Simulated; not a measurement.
Take SnTe in the rock salt structure (space group Fm-3m, No. 225) as the base.

```
CELL_PARAMETERS angstrom
      0.00000     3.20463     3.20463
      3.20463     0.00000     3.20463
      3.20463     3.20463     0.00000
ATOMIC_POSITIONS crystal
  Te 0.00000 0.00000 0.00000
  Sn 0.50000 0.50000 0.50000
```

Cartesian axes are those of the cell as printed.

Computed with PBE (PAW; 420 eV plane waves; no spin-orbit coupling), earlier PAW set.

Strains are applied to the cell and any free atomic positions relax; under biaxial strain the out-of-plane vector relaxes too.

One change was made to it. Results:

The energy rises by 0.5 meV/atom; the band gap becomes zero (base: 0.05 eV); the volume per atom goes up by 0.23 Å³ (32.91 Å³ → 33.14 Å³); the pressure (mean of the normal stresses, compression positive) goes from zero to -0.3 GPa.

Problem. Name the change that was made.
A) uniaxial strain ε_yy = −0.13 %
B) isotropic strain +1.72 %
C) biaxial strain +0.63 %, plane normal [111], relaxed out of plane
D) tensor shear ε_xz = +1.43 %

Solution. C, biaxial strain +0.63 %, plane normal [111], relaxed out of plane. For comparison, the volume per atom in the other runs: isotropic strain +1.72 % gives 34.64 Å³; uniaxial strain ε_yy = −0.13 % gives 32.87 Å³; tensor shear ε_xz = +1.43 % gives 32.90 Å³.

With Te present, leaving out spin-orbit coupling can change the band edges. Whether these cells are dynamically stable was not tested. The final runs are not spin-polarised. Gaps under 0.05 eV, about the width of the smearing, are given as zero. A zero or small gap of SnTe can be the functional's error rather than a property of the material.
